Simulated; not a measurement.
# fcc Au (1 1 1) on zinc-blende BN (1 1 0) (film strained to the substrate, started from cuts of the bulks and a machine-learned relaxation; slabs B48N48 and Au20, which can lie off the formulas)

A periodic stack without vacuum, fcc Au (1 1 1) on zinc-blende BN (1 1 0) (film strained to the substrate, started from cuts of the bulks and a machine-learned relaxation; slabs B48N48 and Au20, which can lie off the formulas): substrate slab B48N48, film Au20, surface cells [[0, -2], [2, -1]] and [[1, -2], [3, -1]], film strained by -1.4 and +0.7 %, outermost planes BN/BN and Au/Au as cut, which need not be the usual terminations and can put a slab off its formula.

The start was prepared with a machine-learned potential, and the result is one local minimum, with the in-plane cell held and forces under 0.04 eV/Å; the film can end far from its bulk form.

All values below come from PBE (plane waves to 420 eV, PAW). No dispersion correction is included, so the spacing of a weakly bound contact like this one can come out too wide, and the barriers belong to that spacing. Spin–orbit coupling is left out; the runs are not spin-polarised; PBE gaps are too small against experiment. Its k-point mesh 6×4×1, Fermi–Dirac width 0.05 eV.

The interface area is 37.2 Å². The period is 28.78 Å and the heights between the nearest atoms of the two slabs at the two interfaces comes out as 3.64 and 3.79 Å. The hole barrier (PBE) is 2.09 eV and the electron barrier (PBE) is 2.37 eV.

```
Au5B12N12
1.0
    5.12629     0.00000    -0.00614
    2.56314     7.24967    -0.00649
    3.17133     3.00791    28.77768
B N Au
48 48 20
Direct
  0.32338   0.95158   0.11556
  0.82341   0.95157   0.11555
  0.57340   0.45158   0.11555
  0.07340   0.45158   0.11555
  0.97478   0.19157   0.08063
  0.47480   0.19158   0.08063
  0.22479   0.69158   0.08062
  0.72479   0.69158   0.08064
  0.78577   0.91550   0.20644
  0.28576   0.91550   0.20644
  0.03577   0.41550   0.20644
  0.53576   0.41550   0.20644
  0.42923   0.18241   0.16247
  0.92923   0.18241   0.16248
  0.67923   0.68241   0.16247
  0.17923   0.68241   0.16247
  0.24970   0.87854   0.29555
  0.74970   0.87854   0.29555
  0.49970   0.37854   0.29555
  0.99970   0.37854   0.29555
  0.89280   0.14679   0.25106
  0.39280   0.14679   0.25106
  0.14280   0.64679   0.25106
  0.64280   0.64679   0.25106
  0.71368   0.84170   0.38454
  0.21368   0.84170   0.38454
  0.96368   0.34170   0.38454
  0.46368   0.34170   0.38454
  0.35666   0.11017   0.34005
  0.85666   0.11017   0.34005
  0.60666   0.61017   0.34005
  0.10666   0.61017   0.34005
  0.17826   0.80419   0.47313
  0.67827   0.80419   0.47313
  0.42826   0.30419   0.47313
  0.92827   0.30419   0.47313
  0.82045   0.07357   0.42917
  0.32046   0.07357   0.42917
  0.07045   0.57357   0.42917
  0.57045   0.57357   0.42917
  0.65740   0.74588   0.55499
  0.15739   0.74588   0.55500
  0.90741   0.24588   0.55499
  0.40738   0.24587   0.55500
  0.28436   0.03467   0.52004
  0.78437   0.03464   0.52005
  0.53436   0.53467   0.52004
  0.03438   0.53463   0.52005
  0.77365   0.10295   0.07321
  0.27363   0.10296   0.07323
  0.02362   0.60296   0.07323
  0.52366   0.60296   0.07321
  0.88369   0.32995   0.11639
  0.38370   0.32995   0.11639
  0.13370   0.82995   0.11639
  0.63368   0.82995   0.11639
  0.24157   0.05816   0.16212
  0.74157   0.05817   0.16212
  0.49157   0.55817   0.16212
  0.99158   0.55816   0.16212
  0.34824   0.29052   0.20647
  0.84824   0.29052   0.20647
  0.59824   0.79052   0.20647
  0.09824   0.79052   0.20647
  0.70524   0.02188   0.25109
  0.20524   0.02188   0.25109
  0.95524   0.52188   0.25109
  0.45524   0.52188   0.25109
  0.81219   0.25357   0.29554
  0.31219   0.25357   0.29554
  0.06219   0.75357   0.29554
  0.56219   0.75357   0.29554
  0.16913   0.98519   0.34009
  0.66913   0.98519   0.34009
  0.41913   0.48519   0.34009
  0.91913   0.48519   0.34009
  0.27613   0.21680   0.38454
  0.77613   0.21680   0.38454
  0.52613   0.71680   0.38454
  0.02613   0.71680   0.38454
  0.63295   0.94861   0.42916
  0.13294   0.94861   0.42916
  0.88294   0.44861   0.42916
  0.38295   0.44861   0.42916
  0.74031   0.17965   0.47351
  0.24032   0.17965   0.47350
  0.99031   0.67964   0.47351
  0.49031   0.67965   0.47351
  0.09534   0.91371   0.51924
  0.59532   0.91371   0.51924
  0.34534   0.41371   0.51924
  0.84532   0.41371   0.51924
  0.20027   0.15111   0.56237
  0.70025   0.15110   0.56242
  0.45028   0.65108   0.56240
  0.95025   0.65112   0.56239
  0.50113   0.48184   0.68908
  0.90061   0.68225   0.68936
  0.30100   0.88193   0.68935
  0.70100   0.08207   0.68906
  0.10071   0.28218   0.68951
  0.99709   0.04890   0.77392
  0.39748   0.24936   0.77381
  0.79708   0.44907   0.77390
  0.19731   0.64906   0.77387
  0.59734   0.84942   0.77381
  0.49293   0.61892   0.85680
  0.89286   0.81835   0.85694
  0.29299   0.01882   0.85677
  0.69285   0.21862   0.85692
  0.09294   0.41846   0.85686
  0.98796   0.18586   0.94152
  0.38807   0.38590   0.94138
  0.78799   0.58561   0.94160
  0.18796   0.78607   0.94136
  0.58815   0.98563   0.94153
```
